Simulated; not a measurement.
The reference is AlN in the zinc blende structure (space group F-43m, No. 216; a = 4.4032 Å). Axes: x, y, z lie along the cube axes.

Calculations: PBE/PAW, spin-orbit coupling left out.

One thing is altered: a pure shear with ε_xy = ε_yx = 0.0086; the atoms relax in the strained cell.

Problem. What does the calculation give for the stress and energy relative to the base after the change?

Solution. The stress (xx, yy, zz, yz, xz, xy; compression positive) is (0.04, 0.04, -0.01, 0.00, 0.00, -3.06) GPa; the energy grows by 1.7 meV/atom.

Stability against distortions was not tested. This is not the structure that AlN has at room temperature and ambient pressure.
